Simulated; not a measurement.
zinc blende InP, (111) cell, strained to GaAs (held in plane at the lattice of GaAs): strain -3.59 and -3.59 % in plane, +2.09 % along the normal after relaxing.

```yaml
crystal:
  lattice:
    - [4.06308, 0.00000, 0.00000]
    - [-2.03154, 3.51873, 0.00000]
    - [0.00000, 0.00000, 10.53924]
  atoms:
    - { symbol: In, position: [0.00000, 0.00000, 0.00323] }
    - { symbol: P, position: [0.00000, 0.00000, 0.24677] }
    - { symbol: In, position: [0.33333, 0.66667, 0.33656] }
    - { symbol: P, position: [0.33333, 0.66667, 0.58010] }
    - { symbol: In, position: [0.66667, 0.33333, 0.66990] }
    - { symbol: P, position: [0.66667, 0.33333, 0.91344] }
```

Values marked by level come from PBE (plane waves to 420 eV, PAW); r2SCAN (plane waves to 500 eV, PAW); PBE with spin-orbit coupling (plane waves to 420 eV, PAW); HSE06 (plane waves to 420 eV, PAW); HSE06 with spin-orbit coupling (plane waves to 420 eV, PAW). Geometries and values that name no level are of the first. Values not marked SOC have no spin–orbit coupling; PBE gaps are too small against experiment. Its k-point mesh 9×9×3, Fermi–Dirac width 0.01 eV. HSE06 ran on meshes of its own (6×6×2); its edges and gaps are taken over the mesh and over extra points off it, mostly where PBE has its edges.

All levels ran on one geometry.

```csv
level,mesh,gap (eV),valence edge over the mean potential (eV),conduction edge (eV)
PBE,9×9×3,0.49,3.83,4.32
r2SCAN,9×9×3,0.92,3.66,4.58
HSE06,6×6×2,1.25,3.41,4.67
PBE+SOC,9×9×3,0.47,3.86,4.32
HSE06+SOC,6×6×2,1.22,3.45,4.67
```
